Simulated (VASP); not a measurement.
LiH: stress against strain

LiH (rock salt, Fm-3m, 7.856 Å³/atom and stress up to 0.03 GPa in the relaxed cell, cube axes along x, y and z) under an equal strain ε along x and y, with z held. PBEsol in VASP (plane waves, PAW), 600 eV, 14×14×14 Γ-centred mesh, Gaussian smearing 0.05 eV; ions are relaxed, or left where forces stay under 0.02 eV/Å, within the symmetry of each cell. Against the start cell, which lies near the measured one, the relaxed cell differs by -7.5 % in volume; the values below rest on it. Stress is positive for a compressed cell.

Here s stands for strain and y for stress xx.

```
strain (%)  stress xx (GPa)
----------  ---------------
-3.00                     ?
-1.50                  1.62
-1.00                  1.04
-0.50                  0.49
0.00                  -0.03
0.50                  -0.53
1.00                  -1.00
1.50                  -1.45
```

Fit y of the 7 rows that show it with a straight line. Means: s 0, y 0.020. About the means, the sum of products is -7.1550 and the sum of squares of s is 7.0000; the slope is their ratio. Least squares gives y = 0.020 - 1.0221·s. Residuals (row less fit): 0.067, -0.002, -0.041, -0.050, -0.039, 0.002, 0.063; standard error 0.053 (degrees of freedom: 5). The slope gives the elastic constants C11 + C12 = 102 ± 2 GPa (± standard error of the fit, which holds the terms cut off).

Problem. Estimate the missing y (s = -3.00); what did the run itself give?

Solution. y = 0.020 - 1.0221 × (-3.0) = 3.086 GPa. The calculation gives 3.56 GPa, 0.474 GPa above the prediction (9.5 % of the range of y in the table). The row lies outside the fitted rows, so this is an extrapolation. From the scatter of the fitted rows alone, a prediction at this place has a standard error of 0.083 GPa, so the miss is 5.7 times that.

A polynomial of degree 2 through the 12 other runs of the series gives 3.53 there, so most of the miss is curvature that the fit leaves out. Rows are the converged runs of the series near zero and its far end, less any whose ions stayed unrelaxed beside relaxed ones; series whose fitted rows scatter by over a few per cent of the range, as at a crossing or softening among them, aren't shown in this form. Most that stay on the fit to the last digits aren't either.
